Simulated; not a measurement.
Base system: PtSe2 in the CdI2 type structure (space group P-3m1, No. 164; layered; relaxed with 0.1 eV smearing).

```
PtSe2
1.0
    3.73853     0.00000     0.00000
   -1.86927     3.23766     0.00000
    0.00000     0.00000     4.63504
Pt Se
1 2
Direct
  0.00000   0.00000   0.00000
  0.33333   0.66667   0.27201
  0.66667   0.33333   0.72799
```

Cartesian axes are those of the cell as printed.

Calculations: PBEsol-D3(BJ), spin-orbit coupling left out.

Perturbation: uniaxial strain ε_xx = +2.00 %, all other strain components held at zero, atoms relaxed at fixed cell.

Task: Predict the stress tensor and what it implies for the stiffness.

Result: Stress of the strained cell less that of the base (GPa, compression positive):
```
   -4.2     0.0     0.0
    0.0    -1.3     0.6
    0.0     0.6    -1.0
```

Then −Δσ_ii/ε with ε = 0.0200 gives secant stiffness values (nonlinear terms included at this strain): C11 ≈ 209 GPa, C12 ≈ 67 GPa and C13 ≈ 52 GPa.

As a check, the harmonic strain energy −½ V₀ Δσ:ε is 4.9 meV/atom; the computed energy rise is 4.9 meV/atom.

Whether these cells are dynamically stable was not tested. All final runs are without spin polarisation.
